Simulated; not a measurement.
Al: x(Cu) = 0.5, 2 atoms, R-3m

Take Al in the fcc (Cu type) structure (space group Fm-3m, No. 225; a = 4.014 Å) as the base.

The other end (x = 1) is Cu in the fcc (Cu type) structure (space group Fm-3m, No. 225): 11.32 Å³/atom, gap zero.

Modification: a fraction x = 0.5 of the Al sites is given to Cu, ordered in a cell of 2 atoms (starting symmetry R-3m) and fully relaxed.

Level of theory: PBEsol, spin-orbit coupling left out. Γ-centred 20×20×20 mesh, Fermi–Dirac width 0.05 eV.

```tsv
quantity	base	changed	shift
volume per atom	16.17 Å³	13.29 Å³	-2.88 Å³
density	2.77 g/cm³	5.65 g/cm³	+2.88 g/cm³
shortest interatomic distance	2.839 Å	2.578 Å	-0.260 Å
band gap	zero	zero	–
mixing energy (to 0.01 eV only: unlike meshes or grids)	–	-0.11 eV/atom	–
deviation of the volume from the linear (Vegard-type) interpolation	–	-3.3 %	–
```

Final structure:

```
CELL_PARAMETERS angstrom
      1.37397     0.79326     4.06507
     -1.37397     0.79326     4.06507
      0.00000    -1.58652     4.06507
ATOMIC_POSITIONS crystal
  Al 0.00000 0.00000 0.00000
  Cu 0.50000 0.50000 0.50000
```

These are small ordered cells, not random alloys; other orderings at the same x differ. No symmetry-breaking start was tried, so stability is untested. All final runs are without spin polarisation.
